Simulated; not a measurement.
The parent structure is a 12-atom supercell of TiSi2 (space group Cmcm, No. 63; a = 3.5266 Å, b = 13.5168 Å, c = 3.5652 Å) at its relaxed geometry.

Computed with r2SCAN (PAW, without spin-orbit coupling).

For the base:

The pressure is 0.0 GPa.

One thing is altered: one Ti atom is replaced by Si, atoms relaxed at fixed cell, starting from a slightly rattled geometry.

Tabulated Pauling electronegativity and covalent radius: Ti 1.54, 1.60 Å; Si 1.90, 1.11 Å.

### Question
Estimate the effect on the pressure.

### Answer
The pressure goes from zero to 2.7 GPa.

### Question
How does this affect the largest displacement of a host atom from its site in the perfect cell?

### Answer
The largest displacement of a host atom from its site in the perfect cell is 1.39 Å.

### Question
Estimate the effect on the shift of the substituted atom off its lattice site.

### Answer
The shift of the substituted atom off its lattice site comes out as 1.21 Å.

In so small a cell the defect repeats every few ångströms: this is an ordered compound, not a dilute defect. The final runs are not spin-polarised. The defect cell is not spin-polarised.
